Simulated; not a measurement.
Consider Si (space group P6_3/mmc, No. 194; a = 3.8512 Å, c = 6.3651 Å; a cell from a computed database, its experimental status unchecked). Axes: x lies along a and z along c of the hexagonal cell.

Calculations: PBE (PAW; 420 eV plane waves; no spin-orbit coupling), earlier PAW set.

It is then changed as follows: uniaxial strain ε_zz = −2.01 %, all other strain components held at zero, atoms relaxed at fixed cell.

### Question
Predict the stress tensor and what it implies for the stiffness.

### Answer
Stress of the strained cell less that of the base (GPa, compression positive):
```
   0.74    0.00    0.00
   0.00    0.74    0.00
   0.00    0.00    4.31
```

Then −Δσ_ii/ε with ε = -0.0201 gives secant stiffness values (nonlinear terms included at this strain): C33 ≈ 215 GPa, C13 ≈ 37 GPa and C23 ≈ 37 GPa.

As a check, the harmonic strain energy −½ V₀ Δσ:ε is 5.5 meV/atom; the computed energy rise is 5.4 meV/atom.

Whether these cells are dynamically stable was not tested. This is not the structure that Si has at room temperature and ambient pressure.
